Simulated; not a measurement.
# MgAl2O4: response to strain

Start from MgAl2O4 in the spinel structure (space group Fd-3m, No. 227).

```
MgAl2O4
1.0
    0.00000     4.08433     4.08433
    4.08433     0.00000     4.08433
    4.08433     4.08433     0.00000
Mg Al O
2 4 8
Cartesian
  6.12649   6.12649   6.12649
  4.08433   4.08433   4.08433
  1.02108   3.06324   3.06324
  3.06324   3.06324   1.02108
  3.06324   1.02108   3.06324
  1.02108   1.02108   1.02108
  2.95262   2.95262   2.95262
  7.25819   4.99478   4.99478
  5.21603   5.21603   2.95262
  4.99478   7.25819   4.99478
  2.95262   5.21603   5.21603
  7.25819   7.25819   7.25819
  5.21603   2.95262   5.21603
  4.99478   4.99478   7.25819
```

Cartesian axes are those of the cell as printed.

Strains are applied to the cell and any free atomic positions relax; under biaxial strain the out-of-plane vector relaxes too.

Levels (PAW): PBE (420 eV, no SOC); PBEsol (420 eV, spin-orbit coupling left out).

The base cell above is that of PBE; each level relaxes its own structures.

Notes on the quantities. energy relative to the base: free energy F.

```json
[
 {"case": "biaxial strain −4.94 %, plane normal [001], relaxed out of plane", "energy relative to the base, PBE": "+40 meV/atom", "energy relative to the base, PBEsol": "+40 meV/atom"},
 {"case": "biaxial strain −0.52 %, plane normal [110], relaxed out of plane", "energy relative to the base, PBE": "+0.7 meV/atom", "energy relative to the base, PBEsol": "+0.7 meV/atom"},
 {"case": "biaxial strain −4.36 %, plane normal [111], relaxed out of plane", "energy relative to the base, PBE": "+52 meV/atom", "energy relative to the base, PBEsol": "+52 meV/atom"},
 {"case": "isotropic strain −1.45 %", "energy relative to the base, PBE": "+11 meV/atom", "energy relative to the base, PBEsol": "+11 meV/atom"}
]
```

The two levels differ by at most about 0.3 meV/atom. They put the cases in the same order.

No phonon test of stability was made.
